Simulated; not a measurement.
Base system: K in the bcc (W type) structure (space group Im-3m, No. 229; a = 5.279 Å).

(Cell as relaxed with PBE.)

Levels (PAW, earlier PAW set): PBE (420 eV, without spin-orbit coupling); PBEsol (420 eV, scalar-relativistic without spin-orbit coupling).

Each level relaxes its own structure.

```json
[
 {"quantity": "volume per atom", "PBE": "73.58 Å³", "PBEsol": "70.81 Å³"},
 {"quantity": "lattice parameter a", "PBE": "5.279 Å", "PBEsol": "5.212 Å"},
 {"quantity": "band gap", "PBE": "zero", "PBEsol": "zero"}
]
```

PBE's volume per atom lies 2.77 Å³ above PBEsol's (3.9 %); PBE's lattice parameter a lies 0.067 Å above PBEsol's (1.3 %); the two agree on the band gap. Neither level is exact; PBEsol is the comparison here, not a measurement.

No phonon test of stability was made.
